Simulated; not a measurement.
**YN: H interstitial (started 1.91 Å from the nearest host atom), off-centre start**

Base system: a 16-atom supercell of YN in the rock salt structure (space group Fm-3m, No. 225; a = 4.8957 Å) at its relaxed geometry.

Now apply this change: one H atom is added in an open site, starting 1.91 Å from the nearest host atom, atoms relaxed at fixed cell.

The values are results of r2SCAN (PAW, no spin-orbit coupling), not measurements. Settings: 4×4×4 k-points, 0.01 eV Fermi–Dirac smearing.

- Largest displacement of a host atom from its site in the perfect cell, after taking out the rigid shift of the whole crystal along z = 0.07 Å
- Final site of the added atom = 4 Y at 2.12 Å (tetrahedral), with 4 N almost as near at 2.19 Å

Final structure:

```xyz
17
Lattice="0.0000 4.8957 4.8957 4.8957 0.0000 4.8957 4.8957 4.8957 0.0000" Properties=species:S:1:pos:R:3 pbc="T T T"
N     -0.0419    -0.0419    -0.0658
N      2.4897     2.4897    -0.0658
N      2.4897    -0.0418     2.4657
N      4.8886     2.4549     2.4310
N     -0.0418     2.4897     2.4657
N      2.4549     4.8886     2.4310
N      2.4549     2.4549     4.8647
N      4.8886     4.8886     4.8647
Y      2.4497     2.4497     2.4256
Y      4.8939     4.8939     2.4256
Y      4.8938     2.4497     4.8698
Y      7.3430     4.8961     4.8721
Y      2.4497     4.8938     4.8698
Y      4.8961     7.3430     4.8721
Y      4.8961     4.8961     7.3191
Y      7.3431     7.3431     7.3191
H      1.2239     1.2239     1.1997
```

In so small a cell the defect repeats every few ångströms: this is an ordered compound, not a dilute defect. The H atom started off the centre of the tetrahedral site and relaxed into it, which raised the symmetry from Imm2 to F-43m; other starting sites were not compared here. The defect cell is spin-polarised and ends with 0.5 μB, a fractional moment that hangs on the mesh and smearing.
